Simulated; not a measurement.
```yaml
crystal:
  lattice:
    - [5.46943, 0.00063, 0.07937]
    - [5.46985, 10.94017, -0.04572]
    - [1.32072, -0.34023, 27.92032]
  atoms:
    - { symbol: Si, position: [0.02387, 0.97777, 0.06529] }
    - { symbol: Si, position: [0.26290, 0.22237, 0.07306] }
    - { symbol: Si, position: [0.52582, 0.47715, 0.06552] }
    - { symbol: Si, position: [0.79009, 0.72964, 0.06527] }
    - { symbol: Si, position: [0.01723, 0.14957, 0.02495] }
    - { symbol: Si, position: [0.53677, 0.29908, 0.02983] }
    - { symbol: Si, position: [0.54710, 0.64416, 0.02054] }
    - { symbol: Si, position: [0.07111, 0.80910, 0.01472] }
    - { symbol: Si, position: [0.48795, 0.97849, 0.16852] }
    - { symbol: Si, position: [0.73357, 0.23218, 0.16352] }
    - { symbol: Si, position: [0.98674, 0.48528, 0.16779] }
    - { symbol: Si, position: [0.24276, 0.73339, 0.16229] }
    - { symbol: Si, position: [0.63074, 0.09387, 0.11797] }
    - { symbol: Si, position: [0.87582, 0.36312, 0.11810] }
    - { symbol: Si, position: [0.13061, 0.60142, 0.11565] }
    - { symbol: Si, position: [0.38874, 0.85938, 0.11417] }
    - { symbol: Si, position: [0.95077, 0.98872, 0.26332] }
    - { symbol: Si, position: [0.19916, 0.23682, 0.26359] }
    - { symbol: Si, position: [0.45081, 0.48948, 0.26294] }
    - { symbol: Si, position: [0.70283, 0.73727, 0.26399] }
    - { symbol: Si, position: [0.08826, 0.11165, 0.21400] }
    - { symbol: Si, position: [0.34659, 0.35840, 0.21488] }
    - { symbol: Si, position: [0.58834, 0.61430, 0.21421] }
    - { symbol: Si, position: [0.85373, 0.85624, 0.21473] }
    - { symbol: Si, position: [0.41991, 0.99245, 0.36193] }
    - { symbol: Si, position: [0.65468, 0.24780, 0.36123] }
    - { symbol: Si, position: [0.92027, 0.48965, 0.36169] }
    - { symbol: Si, position: [0.16166, 0.74562, 0.36100] }
    - { symbol: Si, position: [0.55759, 0.11536, 0.31262] }
    - { symbol: Si, position: [0.80558, 0.36671, 0.31193] }
    - { symbol: Si, position: [0.05765, 0.61449, 0.31294] }
    - { symbol: Si, position: [0.30921, 0.86720, 0.31233] }
    - { symbol: Si, position: [0.87726, 0.01017, 0.45797] }
    - { symbol: Si, position: [0.11968, 0.24477, 0.46186] }
    - { symbol: Si, position: [0.37801, 0.50270, 0.46025] }
    - { symbol: Si, position: [0.63203, 0.74101, 0.45766] }
    - { symbol: Si, position: [0.02044, 0.12560, 0.40748] }
    - { symbol: Si, position: [0.26578, 0.37063, 0.41369] }
    - { symbol: Si, position: [0.52160, 0.61875, 0.40804] }
    - { symbol: Si, position: [0.77472, 0.87186, 0.41236] }
    - { symbol: Si, position: [0.49059, 0.95446, 0.55090] }
    - { symbol: Si, position: [0.43670, 0.29546, 0.56114] }
    - { symbol: Si, position: [0.96124, 0.46047, 0.55528] }
    - { symbol: Si, position: [0.97110, 0.80495, 0.54598] }
    - { symbol: Si, position: [0.48456, 0.12637, 0.51075] }
    - { symbol: Si, position: [0.71831, 0.37477, 0.51071] }
    - { symbol: Si, position: [0.98219, 0.62711, 0.51017] }
    - { symbol: Si, position: [0.24520, 0.88162, 0.50278] }
    - { symbol: Ni, position: [0.68832, 0.13672, 0.72596] }
    - { symbol: Ni, position: [0.37601, 0.46261, 0.72818] }
    - { symbol: Ni, position: [0.03560, 0.79850, 0.72251] }
    - { symbol: Ni, position: [0.57370, 0.26968, 0.64209] }
    - { symbol: Ni, position: [0.21556, 0.62139, 0.65358] }
    - { symbol: Ni, position: [0.86365, 0.98288, 0.64889] }
    - { symbol: Ni, position: [0.06190, 0.30656, 0.62210] }
    - { symbol: Ni, position: [0.74067, 0.60390, 0.62406] }
    - { symbol: Ni, position: [0.38327, 0.94838, 0.63058] }
    - { symbol: Ni, position: [0.18852, 0.13626, 0.75075] }
    - { symbol: Ni, position: [0.86030, 0.46317, 0.75052] }
    - { symbol: Ni, position: [0.52791, 0.79948, 0.74749] }
    - { symbol: Ge, position: [0.99792, 0.12223, 0.60154] }
    - { symbol: Ge, position: [0.56560, 0.45545, 0.61012] }
    - { symbol: Ge, position: [0.23640, 0.79248, 0.61573] }
    - { symbol: Ge, position: [0.31723, 0.30157, 0.77045] }
    - { symbol: Ge, position: [0.98503, 0.63609, 0.76644] }
    - { symbol: Ge, position: [0.65858, 0.96590, 0.76704] }
    - { symbol: Ge, position: [0.84304, 0.29507, 0.70440] }
    - { symbol: Ge, position: [0.52026, 0.62710, 0.70715] }
    - { symbol: Ge, position: [0.15940, 0.96945, 0.70942] }
    - { symbol: Ge, position: [0.39224, 0.12744, 0.66554] }
    - { symbol: Ge, position: [0.09205, 0.45717, 0.67004] }
    - { symbol: Ge, position: [0.75100, 0.78474, 0.66377] }
    - { symbol: Ni, position: [0.64447, 0.12092, 0.92707] }
    - { symbol: Ni, position: [0.29219, 0.48289, 0.92239] }
    - { symbol: Ni, position: [0.93410, 0.83492, 0.93378] }
    - { symbol: Ni, position: [0.47241, 0.30589, 0.85341] }
    - { symbol: Ni, position: [0.13238, 0.64148, 0.84769] }
    - { symbol: Ni, position: [0.81995, 0.96751, 0.84996] }
    - { symbol: Ni, position: [0.98024, 0.30480, 0.82841] }
    - { symbol: Ni, position: [0.64811, 0.64113, 0.82536] }
    - { symbol: Ni, position: [0.31969, 0.96798, 0.82517] }
    - { symbol: Ni, position: [0.12455, 0.15577, 0.94529] }
    - { symbol: Ni, position: [0.76708, 0.50051, 0.95196] }
    - { symbol: Ni, position: [0.44623, 0.79713, 0.95384] }
    - { symbol: Ge, position: [0.84963, 0.13836, 0.80888] }
    - { symbol: Ge, position: [0.52333, 0.46817, 0.80941] }
    - { symbol: Ge, position: [0.19100, 0.80264, 0.80545] }
    - { symbol: Ge, position: [0.27158, 0.31164, 0.96006] }
    - { symbol: Ge, position: [0.94251, 0.64911, 0.96576] }
    - { symbol: Ge, position: [0.50949, 0.98161, 0.97440] }
    - { symbol: Ge, position: [0.75677, 0.31978, 0.91221] }
    - { symbol: Ge, position: [0.41646, 0.64681, 0.90580] }
    - { symbol: Ge, position: [0.11628, 0.97673, 0.91038] }
    - { symbol: Ge, position: [0.34872, 0.13485, 0.86648] }
    - { symbol: Ge, position: [0.98773, 0.47720, 0.86876] }
    - { symbol: Ge, position: [0.66544, 0.80917, 0.87145] }
```

The first 48 atoms are the substrate (Si), the rest the film (NiGe).

These are PBE (plane waves to 420 eV, PAW) values and carry that method's errors. Spin–orbit coupling is left out; the runs are not spin-polarised; PBE gaps are too small against experiment. Its k-point mesh 5×3×1, Fermi–Dirac width 0.05 eV.

Problem. Describe the bonding at the interfaces and give the barriers.

Solution. A periodic stack without vacuum, NiGe (0 0 1) on silicon (0 0 1) (film strained to the substrate, started from cuts of the bulks and a machine-learned relaxation; slabs Si48 and Ni24Ge24, both on their formulas): substrate slab Si48, film Ni24Ge24, surface cells [[0, -1], [4, 1]] and [[1, 0], [1, 3]], film strained by +1.5 and +4.6 %, outermost planes Si/Si and Ge/Ge as cut, which need not be the usual terminations.
The interface area is 59.8 Å² and the period is 27.89 Å. The heights between the nearest atoms of the two slabs at the two interfaces comes out as 1.13 and 1.12 Å and the Ni–Si contacts across the interfaces within 1.22 times the sum of covalent radii comes out as 10, mean 2.45 Å. The Ge–Si contacts across the interfaces within 1.22 times the sum of covalent radii comes out as 6, mean 2.61 Å and the hole barrier (PBE) is 0.08 eV. The electron barrier (PBE) is 0.53 eV.
